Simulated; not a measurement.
TaSi2 (P6₄22, No. 181) was calculated with PBE-D3(BJ) (plane waves, PAW).

Settings: plane-wave cutoff 520 eV, scalar-relativistic PAW data made under PBE.

Computed at the level's own relaxed cell.

**Question.** Give the computed lattice constant a and lattice parameter c.

**Answer.** 
- lattice constant a: 4.749 Å
- lattice parameter c: 6.539 Å

Spin–orbit coupling is not included.

Cost on a shared machine: about 2.9 core-minutes (a rough figure).
